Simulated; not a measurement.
**A self-consistent single point of Nb₃Sn (Pm-3n, 8 atoms in the cell) with the unnamed code**

Method: PBE, PAW files (plane waves; the unnamed code).

Input as run:

Unnamed-code input:
```yaml
crystal:
  lattice:
    - [5.304327, 0.000000, 0.000000]
    - [0.000000, 5.304327, 0.000000]
    - [0.000000, 0.000000, 5.304327]
  atoms:
    - { symbol: Nb, position: [0.250000, 0.000000, 0.500000] }
    - { symbol: Nb, position: [0.750000, 0.000000, 0.500000] }
    - { symbol: Nb, position: [0.500000, 0.750000, 0.000000] }
    - { symbol: Nb, position: [0.500000, 0.250000, 0.000000] }
    - { symbol: Nb, position: [0.000000, 0.500000, 0.750000] }
    - { symbol: Nb, position: [0.000000, 0.500000, 0.250000] }
    - { symbol: Sn, position: [0.000000, 0.000000, 0.000000] }
    - { symbol: Sn, position: [0.500000, 0.500000, 0.500000] }
kpoints:
  mp_grid: { grid: [5, 5, 5] }
hamiltonian:
  xc: pbe
  pseudopotentials: { paw: { folder: ./paw }, kind: paw }
scf:
  occupations: { method: fermi_dirac, width: 0.1 }
output:
  forces: true
  eigenvalues: true
  stress: true
```

Log, with long lists cut:

```
WARN basis.ecutwfc = 420 eV, the default
WARN dft: RAYON_NUM_THREADS=1 ignored (pool sized by the plan → 1); use --threads N
Pseudopotentials: kind: paw
Pseudopotential: Nb, paw, valence charge 13
Pseudopotential: Sn, paw, valence charge 14
Crystal: 8 atoms, lattice volume = 149.242 Å³
Basis set: ecut = 420 eV, 2945 PW (Γ), exchange–correlation on 72×72×72 points (8 copies of the dense FFT grid, shifted against one another)
Bands: 64, of which v1, the nominal top of the filled ones, is band 53 counted from 1 (52 counted from 0)
Symmetry: 48 space group operations
Space group: Pm-3n (ITA 223), of the structure as read, at distance tolerance 5.3e-5 Å
k-points: 10 of 125
Initial density: superposition of atomic densities (chi_scale 0.1, normalization cell, long waves kept (reshape's long-wave potential 0.00 eV rms))
Initial wavefunctions: pseudopotential atomic-orbital guess
Eigensolver: davidson
Functional: x = pbe(κ = 0.804, μ = 0.2195149727645171), c = pbe(β = 0.06672455060314922)
SCF iter   1: F=—  HF=-39366.601622 eV  |F-HF|=—  |Δ(HF+E_count)|=         —  Δρ=6.59e-2  dr2=7.11e0  ethr=3.10e-3  ⟨swp⟩=6.0  Hψ=2493  notcnv=0  defer=1
all-band conjugate gradients solve this SCF's bands
preconditioner: auto → Kerker (q_TF=auto, 2.577 Å⁻¹)
SCF iter   2: F=—  HF=-39364.806585 eV  |F-HF|=—  |Δ(HF+E_count)|=    1.80e0  Δρ=3.94e-2  dr2=2.42e0  ethr=3.10e-3  ⟨swp⟩=2.8  Hψ=1282  notcnv=0  defer=7
SCF iter   3: F=—  HF=-39364.037918 eV  |F-HF|=—  |Δ(HF+E_count)|=   7.69e-1  Δρ=6.14e-3  dr2=6.67e-2  ethr=2.28e-3  ⟨swp⟩=3.0  Hψ=1243  notcnv=0  defer=7
SCF iter   4: F=—  HF=-39364.024767 eV  |F-HF|=—  |Δ(HF+E_count)|=   1.32e-2  Δρ=1.33e-3  dr2=3.54e-3  ethr=6.29e-5  ⟨swp⟩=2.0  Hψ=903  notcnv=0  defer=7
SCF iter   5: F=—  HF=-39364.023454 eV  |F-HF|=—  |Δ(HF+E_count)|=   1.31e-3  Δρ=3.53e-4  dr2=3.27e-4  ethr=3.34e-6  ⟨swp⟩=2.0  Hψ=989  notcnv=0  defer=7
SCF iter   6: F=—  HF=-39364.023361 eV  |F-HF|=—  |Δ(HF+E_count)|=   9.31e-5  Δρ=5.55e-5  dr2=4.95e-6  ethr=3.08e-7  ⟨swp⟩=2.0  Hψ=914  notcnv=0  defer=7
SCF iter   7: F=—  HF=-39364.023562 eV  |F-HF|=—  |Δ(HF+E_count)|=   2.01e-4  Δρ=8.27e-6  dr2=5.82e-8  ethr=9.43e-11  ⟨swp⟩=7.9  Hψ=3342  notcnv=0
SCF iter   8: F=-39364.023562 eV  HF=-39364.023562 eV  |F-HF|=2.91e-10  |Δ(HF+E_count)|=   1.48e-8  Δρ=1.03e-6  dr2=8.16e-10  ethr=5.49e-11  ⟨swp⟩=2.1  Hψ=2045  notcnv=0
SCF 1 converged in 8 iterations: F = -39364.023562 eV  dr2 = 8.16e-10
SCF converged after 8 iterations
Free energy (F): -39364.023562 eV
Harris-Foulkes:  -39364.023562 eV  (|F-HF|=2.91e-10)
Internal energy: -39363.683213 eV  (E = F + TS)
E sigma→0 (E₀):  -39363.853387 eV
Entropy (-TS):   -0.340349 eV (-42.544 meV/atom)
Fermi energy:    17.085466 eV
--- Per-component energies (eV) ---
  E_band       = -455.294778
  E_kinetic    = 2578.027874
  E_local      = -5483.420013  (includes V_loc(G=0)·N_el)
  E_nonlocal   = 861.266670
  E_hartree    = 2156.886102
  E_xc         = -1247.408318
  E_vxc        = -1366.827129  (∫ρ·V_xc dr)
  E_paw        = -27235.700232  (= ΣΔE_a)
  E_vpaw       = -1358.114945  (= ΣTr[D̂ρ^β])
  E_aug_tail   = 0.000888  (compensation charges beyond the density's cutoff)
  E_ewald      = -10993.336183
  E_smearing   = -0.340349  (= −TS)
  E_closure    = 0.000000  (closes the sum)
  Σ components = -39364.023562   (vs F -39364.023562, Δ=0.00e0)
--- Forces (eV/Å), atoms counted from 1 ---
  atom   1  Nb     0.00000000     0.00000000     0.00000000
   [... zero for the other atoms too ...]
  max |Σ_I F_I| component: 2.07e-17 eV/Å
--- Stress (GPa, compression-positive) ---
        1.601228       0.000000       0.000000
        0.000000       1.601228       0.000000
        0.000000       0.000000       1.601228
  P = ⅓ Tr σ = 1.6012 GPa (16.012 kbar)
  The stress holds the Pulay correction. Without it, at fixed plane waves, as pw.x and ABINIT print it: P = 1.5817 GPa
--- Band table (eV; the first three rows and the last of 10) ---
  k-point 0: bands = ["-37.4864", "-37.4171", "-37.4171", "-37.2035", "-37.2035", "-37.2035", "-14.3710", "-14.3710", "-14.2274", "-13.6981", "-13.6981", "-13.6981", "-13.3541", "-13.3541", "-13.3541", "-13.3343", "-13.3343", "-13.3343", "-13.2444", [...]
  k-point 1: bands = ["-37.4757", "-37.4220", "-37.4013", "-37.2261", "-37.2035", "-37.2035", "-14.3651", "-14.3192", "-14.1450", "-13.6942", "-13.6942", "-13.6592", "-13.3918", "-13.3918", "-13.3678", "-13.3437", "-13.2887", "-13.2887", "-13.2552", [...]
  k-point 2: bands = ["-37.4547", "-37.4356", "-37.3524", "-37.2842", "-37.2035", "-37.2035", "-14.3487", "-14.3257", "-13.7687", "-13.6888", "-13.6888", "-13.5637", "-13.4560", "-13.4106", "-13.4106", "-13.3164", "-13.2825", "-13.2823", "-13.2823", [...]
  k-point 9: bands = ["-37.3693", "-37.3556", "-37.3556", "-37.2887", "-37.2887", "-37.2817", "-13.8136", "-13.8136", "-13.7922", "-13.6230", "-13.6212", "-13.5073", "-13.5073", "-13.4072", "-13.3960", "-13.3544", "-13.3544", "-13.3009", "-13.3009", [...]
```

The run converged in 8 iterations.

The starting cell comes from a database of computed structures (which also holds hypothetical and non-ambient phases and stackings), without a prior relaxation at this level. Its lattice was rescaled by a random factor within 2.5 % of one. Spin polarisation is off. The unnamed code's pressure includes its estimate of the finite-basis (Pulay) stress.
